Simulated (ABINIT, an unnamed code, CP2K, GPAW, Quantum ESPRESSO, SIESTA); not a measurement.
## One structure in several programs: CdSe (P6_3mc, 8 atoms in the cell)

Self-consistent single point, at a second geometry (lattice scaled by 0.98). First geometry:

```xyz
8
Lattice="4.4068 0.0000 0.0000 -2.2034 3.8164 0.0000 0.0000 0.0000 14.4267" Properties=species:S:1:pos:R:3 pbc="T T T"
Cd     0.0000     0.0000     0.0000
Cd     0.0000     0.0000     7.2133
Cd     2.2034     1.2721    10.8226
Cd     0.0000     2.5443     3.6093
Se     0.0000     0.0000    11.7168
Se     0.0000     0.0000     4.5034
Se     2.2034     1.2721     8.1264
Se     0.0000     2.5443     0.9131
```

Shared settings, as the unnamed code writes them: kpoints.mp_grid.grid = 4 4 1; scf.occupations.method = fermi_dirac; scf.occupations.width = 0.1 eV. Potentials and cutoffs stand in the table.

| code | model | ΔF from the first geometry (meV/atom) | pressure (GPa) | largest force (eV/Å) | gap on the mesh (eV) | cutoff |
|---|---|---|---|---|---|---|
| SIESTA | GGA PBE, numerical atomic orbitals DZP, PseudoDojo PBE standard norm-conserving potentials (rewritten from UPF to PSML) | -5.5 | 1.19 | 0.120 | 0.817 | grid 300 Ry |
| unnamed code | PBE, default PAW files | 6.8 | 2.09 | 0.100 | 0.592 | 420 eV |
| CP2K | PBE, GPW, TZVP-MOLOPT-SR-GTH basis, GTH-PBE potentials (GTH_POTENTIALS) | 12.3 | 2.68 | 0.102 | 0.578 | grid 500 Ry |
| GPAW | PBE, GPAW PAW datasets PBE (gpaw-data 1.0.1) | 4.7 | 1.89 | 0.102 | – | 600 eV |
| Quantum ESPRESSO | PBE, GBRV 1.5 ultrasoft (PBE) pseudopotentials | 9.2 | 2.15 | 0.102 | 0.563 | 40 Ry |
| ABINIT | PBE, PAW (JTH v2.0 PBE PAW) | 7.4 | 2.10 | 0.101 | 0.584 | 20 Ha |

Size of the force on each atom (eV/Å): Sizes of forces hide their directions.

```
code                Cd1    Cd2    Cd3    Cd4    Se5    Se6    Se7    Se8
----------------  -----  -----  -----  -----  -----  -----  -----  -----
SIESTA            0.010  0.010  0.020  0.020  0.120  0.120  0.070  0.070
unnamed           0.027  0.027  0.004  0.004  0.100  0.100  0.069  0.069
CP2K              0.030  0.030  0.002  0.002  0.102  0.102  0.070  0.070
GPAW              0.028  0.028  0.002  0.002  0.102  0.102  0.071  0.071
Quantum ESPRESSO  0.029  0.029  0.004  0.004  0.102  0.102  0.069  0.069
ABINIT            0.027  0.027  0.004  0.004  0.101  0.101  0.069  0.069
```

A dash marks a value that a program does not give, or that is left out as unsure.

No gap is tabulated for GPAW: it is not read from that output, or partly filled or unconverged empty levels leave it unsure.

Gaps are read on the mesh.

The spread over the programs that give each value: ΔF from the first geometry within 17.8 meV/atom; pressure within 1.49 GPa; largest force within 0.020 eV/Å; gap on the mesh within 0.254 eV.

SIESTA and CP2K use small atom-centred bases, whose incompleteness enters pressures, forces and empty levels differently from a plane-wave cutoff. The unnamed code's pressure is given at a fixed set of plane waves, as the other plane-wave codes print theirs; with its correction for the finite basis it is 2.13 GPa. In the gap, SIESTA (by 0.233) lies more than 0.12 eV from the median of the plane-wave programs.

The starting cell was generated: these elements placed on a structure prototype, without a prior relaxation; it need not be a known phase or ordering of this composition. Its lattice was rescaled by a random factor within 2.5 % of one. For this run, on top of that: lattice scaled by 0.98.

Keys are those of the unnamed code.
